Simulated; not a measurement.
We consider pyrite PtAs₂, described by revPBE (PAW).

Numerical settings: plane-wave cutoff 520 eV, 6×6×6 k mesh, Fermi–Dirac smearing 0.01 eV, scalar-relativistic PAW data made under PBE.

Properties against volume:

Shape and atoms are relaxed at each volume.

| V (Å³/atom) | P (GPa) | smallest gap on the k mesh (eV) |
|---|---|---|
| 18.022 | 5.88 | 0.250 |
| 18.397 | 2.76 | 0.165 |
| 18.773 | 0.00 | 0.085 |
| 19.148 | -2.38 | 0.013 |
| 19.523 | -4.50 | 0.000 |

Spin–orbit coupling is not included; it can shift or close gaps as small as these.

The program is a code for electronic structure.
